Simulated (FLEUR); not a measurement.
Worked example: self-consistent single point of Fe₃PdN (Pm-3m, 5 atoms in the cell) in FLEUR.

Level of theory: PBEsol, all-electron FLAPW (FLEUR), scalar-relativistic valence.

The change in words: lattice scaled by 0.98. Reference geometry:
```xyz
5
Lattice="3.8502 0.0000 0.0000 0.0000 3.8502 0.0000 0.0000 0.0000 3.8502" Properties=species:S:1:pos:R:3 pbc="T T T"
Fe     1.9251     0.0000     1.9251
Fe     0.0000     1.9251     1.9251
Fe     1.9251     1.9251     0.0000
Pd     0.0000     0.0000     0.0000
N      1.9251     1.9251     1.9251
```
Moments meant for the start (each program seeds them in its own way; μB, in the order of the atoms Fe Fe Fe Pd N): 4.0 4.0 4.0 0.0 0.0.

Reference input (self-consistent single point, DFT, PBEsol, all-electron FLAPW (FLEUR), scalar-relativistic valence): Kmax = 4.7 1/bohr; GmaxXC = 14.1 1/bohr; xcFunctional = PBEs; jspins = 2; l_soc = F; mode = hist; fermiSmearingEnergy = 0.00183747 Htr; mesh (inpgen div1-3) = 6 6 6; inpgen gamma flag = true; Gmax = 14.1 1/bohr; numbands = 0; maxIterBroyd = 25. This run's input differs from it in these lines:

```diff
@@ -6,3 +6,3 @@
 0.0000000000 0.0000000000 1.0000000000
-7.2758802168
+7.1303618566
 1.0 1.0 1.0
@@ -47,5 +47,5 @@
          <bravaisMatrix>
-            <row-1>    7.2758802168000001     0.0000000000000000     0.0000000000000000</row-1>
-            <row-2>    0.0000000000000000     7.2758802168000001     0.0000000000000000</row-2>
-            <row-3>    0.0000000000000000     0.0000000000000000     7.2758802168000001</row-3>
+            <row-1>    7.1303618566000004     0.0000000000000000     0.0000000000000000</row-1>
+            <row-2>    0.0000000000000000     7.1303618566000004     0.0000000000000000</row-2>
+            <row-3>    0.0000000000000000     0.0000000000000000     7.1303618566000004</row-3>
          </bravaisMatrix>
```

Log, with long lists cut:

```
 Iteration:     1   Distance:      31.84944603 me/bohr^3
 Iteration:     2   Distance:      25.49767183 me/bohr^3
 Iteration:     3   Distance:      21.22484532 me/bohr^3
 Iteration:     4   Distance:      17.59277105 me/bohr^3
 Iteration:     5   Distance:      17.36386639 me/bohr^3
   [... 16 lines left out ...]
 Iteration:    22   Distance:       0.00047061 me/bohr^3
 Iteration:    23   Distance:       0.00007519 me/bohr^3
 Iteration:    24   Distance:       0.00009767 me/bohr^3
 Iteration:    25   Distance:       0.00000808 me/bohr^3
 Run finished successfully
 Stop message:
   Structural relaxation: Done

[file out, last iteration]
             iter=     26
[...]
          total density-effective poten   -1.4415772624E+04
          total charge density-energy d   -3.1280017655E+02
 Updated energy parameters for spin:           1
 Updated energy parameters for spin:           2
[...]
 fermi energy and band-weighting factors:

[...]
FERMIE:
          first approx. to ef    (T=0)  :   0.494007 htr   (energy of the highest occ. eigenvalue)
          number of occ. states  (T=0)  :       1380
          first approx. to seigv (T=0)  : -36.955147 htr
          sum of weights of occ. states :  69.097222
          sum of semicore charge        :   0.000000 e
FERHIS:  Fermi-Energy by histogram:
          bandgap                     :   0.001348 htr
   [... lines left out ...]
          charge neutrality (T=0)     :   0.097222    (zero if the highest occ. eigenvalue is "entirely" occupied)
     EF_NEWTON:  Adjust Fermi-Energy by Newton-Method.
 Direct bandgap for spin            1 :    1.3595664910432070E-002  Htr
 Direct bandgap for spin            2 :    4.2239964042842804E-003  Htr
 ---->    free energy=                     -8914.1288790567 htr
   [... lines left out ...]
 TOTAL FORCE FOR ATOM TYPE=  1  X=  3.565   Y=  0.000   Z=  3.565
                       FX_TOT= 0.000000 FY_TOT= 0.000000 FZ_TOT= 0.000000
 TOTAL FORCE FOR ATOM TYPE=  2  X=  0.000   Y=  0.000   Z=  0.000
                       FX_TOT= 0.000000 FY_TOT= 0.000000 FZ_TOT= 0.000000
 TOTAL FORCE FOR ATOM TYPE=  3  X=  3.565   Y=  3.565   Z=  3.565
                       FX_TOT= 0.000000 FY_TOT= 0.000000 FZ_TOT= 0.000000
 Structural relaxation: Done
```

The run converged in 25 iterations. FLEUR gives forces in its relaxation mode, with a further iteration, so its stop message speaks of a relaxation. Against the reference run the free energy goes down by 7.9 meV/atom and the size of the net moment goes from 1.62 to 1.55 μB/atom.

The starting cell comes from a database of computed structures (which also holds hypothetical and non-ambient phases and stackings), without a prior relaxation at this level. For this run, on top of that: lattice scaled by 0.98. The magnetic order is the one reached from the typed start; others were not searched systematically. Values depend on the basis (sphere radii, cutoffs, local orbitals), which need not be converged. The log's line on a gap gives a spacing of levels on this mesh, which the program prints for metals too.

Cost on one core of a shared machine: roughly 8 min.
